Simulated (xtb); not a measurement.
xtb 6.7.1, GFN2-xTB: Mo(O)(NtBu)(NH2)(Me) (CC(C)(C)[N]=[Mo]([CH3])([NH2])=[O]), 23 atoms. The geometry is a generated start, not checked to be a minimum at this level.

```json
{
  "method": "GFN2-xTB",
  "--acc": "1 (default)",
  "--etemp (K)": "300 (default)",
  "detailed input (--input)": "none: ANC optimiser, Lindh (1995) Hessian, microcycle=20, maxdispl=1.0, hlow=0.01 (default)",
  "basis_functions": "56",
  "valence_electrons": "56"
}
```

```xyz
23

Mo    -0.2605     1.0727     1.4648
O      1.0953     1.1423     2.3943
N     -0.1809     0.2683    -0.0781
C      0.5180    -0.4575    -1.0697
C      0.0632    -0.0458    -2.4808
C      2.0201    -0.1649    -0.8914
C      0.2635    -1.9608    -0.8578
H      0.6225    -0.5918    -3.2381
H     -0.9975    -0.2549    -2.6037
H      0.2238     1.0212    -2.6208
H      2.6218    -0.7542    -1.5806
H      2.2049     0.8952    -1.0653
H      2.2998    -0.3984     0.1398
H      0.8215    -2.5484    -1.5830
H      0.5760    -2.2339     0.1505
H     -0.7976    -2.1752    -0.9657
N     -1.2983     2.6732     1.2888
H     -1.2904     3.4154     1.9975
H     -1.8244     3.0267     0.4863
C     -1.4862    -0.2987     2.6081
H     -1.3252    -1.3611     2.3926
H     -2.5540    -0.1003     2.4283
H     -1.3154    -0.1688     3.6840
```

Charge 0 and multiplicity 1 are set for this test and not shown to be the ground state.

The structure is relaxed from this start with --opt LEVEL for the levels crude, sloppy, loose, lax, normal, tight, vtight, extreme, once each. Up to the end of the extreme run atoms move by at most 1.2 Å along an axis.

Problem. Choose the cheapest level whose final energy lies within 5 meV of that of extreme.

Solution. tight: 152 cycles against 340, ending 2.0 meV above.

```json
[
 {"level": "crude", "cycles": "1", "energy above the extreme run (meV)": "26", "gradient norm (eV/Å)": "0.20"},
 {"level": "sloppy", "cycles": "1", "energy above the extreme run (meV)": "26", "gradient norm (eV/Å)": "0.20"},
 {"level": "loose", "cycles": "1", "energy above the extreme run (meV)": "26", "gradient norm (eV/Å)": "0.20"},
 {"level": "lax", "cycles": "15", "energy above the extreme run (meV)": "11", "gradient norm (eV/Å)": "0.055"},
 {"level": "normal", "cycles": "22", "energy above the extreme run (meV)": "9.3", "gradient norm (eV/Å)": "0.018"},
 {"level": "tight", "cycles": "152", "energy above the extreme run (meV)": "2.0", "gradient norm (eV/Å)": "0.0057"},
 {"level": "vtight", "cycles": "185", "energy above the extreme run (meV)": "1.2", "gradient norm (eV/Å)": "0.0049"},
 {"level": "extreme", "cycles": "340", "energy above the extreme run (meV)": "—", "gradient norm (eV/Å)": "0.0034"}
]
```
